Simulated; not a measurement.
Consider this model of amorphous In12Ga6Zn6O33.

```
Ga2In4Zn2O11
1.0
    9.45286    -0.15313     0.04565
   -0.15313     9.48764    -0.07890
    0.04565    -0.07890     8.93970
In Ga Zn O
12 6 6 33
Cartesian
  8.88967   7.81408   3.60600
  5.84778   0.13347   0.28683
  6.07992   9.02409   5.93289
  5.92049   3.73664   1.63728
  3.22811   5.19533   3.36708
  5.55409   3.16349   7.34087
  2.95738   0.68927   8.08132
  0.75712   6.15802   6.07175
  7.55380   6.74033   8.74222
  1.21291   6.55221   0.65332
  4.34362   6.22736   0.46559
  6.61923   5.51348   4.81528
  7.53288   1.27355   3.31168
  8.41332   2.31826   0.33222
  8.62850   2.97066   5.96837
  9.47877  -0.07880   7.15896
  4.59769   1.83262   4.31177
  0.43778   0.21320   1.31432
  2.24852   3.31426   0.99619
  3.19951   8.91671   2.35589
  9.17388   4.12969   3.03413
  1.89535   9.39690   4.79306
  2.33859   3.01967   6.11695
  3.77864   7.05672   6.47866
  2.99566   7.03558   1.92837
  0.32623   8.26752   5.58588
  3.87915   0.63068   1.01288
  2.79100   6.27033   8.03701
  1.06625   9.30461   2.89832
  8.95360   7.48340   1.48748
  5.45754   5.22019   3.17792
  5.73760   1.59767   5.79975
  8.04221   3.78151   1.44527
  2.59398   6.41483   5.03170
  0.99573   8.97796   8.52296
  3.45787   3.28117   4.50644
  6.42334   2.08394   8.94736
  8.65537   2.50715   4.13850
  6.02101   4.99478   8.69412
  8.09011   0.74067   1.53955
  1.34914   4.85475   2.12891
  3.50797   2.77973   7.70475
  0.75361   4.07931   5.95599
  9.31072   5.90396   8.03784
  8.68025   1.74013   7.39443
  5.66729   6.95355   5.91089
  5.89502   7.66779   0.84794
  0.87466   2.06877   0.72121
  4.40526   8.88927   7.34443
  5.86091   1.99915   2.93164
  7.31092   9.13059   4.14607
  1.66634   1.05947   6.38856
  3.84268   4.22267   1.40503
  7.55471   8.67641   7.55472
  7.11285   4.05285   6.21878
  3.85272   0.10867   4.19570
  8.65932   5.80731   4.27625
```

Methods: PBE, scalar-relativistic without spin-orbit coupling; r2SCAN, scalar-relativistic without spin-orbit coupling; HSE06, scalar-relativistic without spin-orbit coupling. Neutral PBE cell, which sets geometry, pressure and energy: sampling: a 2×2×2 Γ-centred mesh; Fermi-Dirac width 0.02 eV; no spin polarisation. Exact exchange is cut at the faces of this 9 Å cell, which leaves hybrid gaps a finite-size error.

The cell was made by melting and quenching with the CHGNet potential and then relaxed with DFT. O atoms were pushed apart under 1.9 Å during the dynamics, to hinder bonds among them. The hot cell started wider than the set density and was brought back towards it in steps. It is the lowest in DFT energy of 2 quenches. It is a model cell: composition and starting density were chosen by hand, and all elements were melted together. No dispersion term was used. Its density started from a set value of 5.63 and ended at 5.63 g/cm³. The quench (nominally 84 K/ps over its main leg) was far faster than any real one, so the model tends to hold more defects than a real film. One small periodic cell is one sample of the glass; other quenches scatter about these values. The volume was held where the preparation left it and the shape relaxed.

Q: Give the pressure, the energy against reference phases and the spacing of the highest filled and lowest empty levels.

A: 
The pressure on a 2×2×2 Γ-centred mesh is -1.49 GPa, the largest force and stress component on that mesh (the relaxation ran on the zone centre alone) comes out as 0.06 eV/Å and 1.6 GPa and the energy relative to bixbyite In2O3 + spinel ZnGa2O4 + wurtzite ZnO (lowest mix at this level among the phases computed, not always the ambient ones) comes out as 0.152 eV/atom. The gap on a 2×2×2 Γ-centred mesh (PBE) is 0.79 eV and the gap at the zone centre (PBE) comes out as 0.82 eV. The gap at the zone centre (r2SCAN) comes out as 1.25 eV and the gap at the zone centre (HSE06) is 2.36 eV. The distance between the nearest levels spread over more than a fifth of the atoms or a third of the atoms of their main element (six at least) (PBE, zone centre) is 0.82 eV.

Q: At PBE and the zone centre, how localised are the states just below and above the Fermi level (participation number: the atoms over which a state spreads)?

A: The highest filled state is spread over 12.2 atoms' worth, largest on O42, with weights by element (charge in smoothed Voronoi cells) O 0.82, Zn 0.15, In 0.02. The lowest empty state is spread over 52.2 atoms' worth, largest on O47, with weights by element (charge in smoothed Voronoi cells) O 0.53, In 0.28, Zn 0.11.

Bonds are counted up to In-In 3.12 Å, In-Ga 2.90 Å, In-Zn 2.90 Å, In-O 2.52 Å, Ga-Ga 2.68 Å, Ga-Zn 2.68 Å, Ga-O 2.38 Å, Zn-Zn 2.68 Å, Zn-O 2.38 Å, O-O 1.58 Å. Two cations that share two anions don't count as bonded, nor two that share one unless they lie closer than In-In 3.04 Å, In-Ga 2.82 Å, In-Zn 2.82 Å, Ga-Ga 2.61 Å, Ga-Zn 2.61 Å, Zn-Zn 2.61 Å.
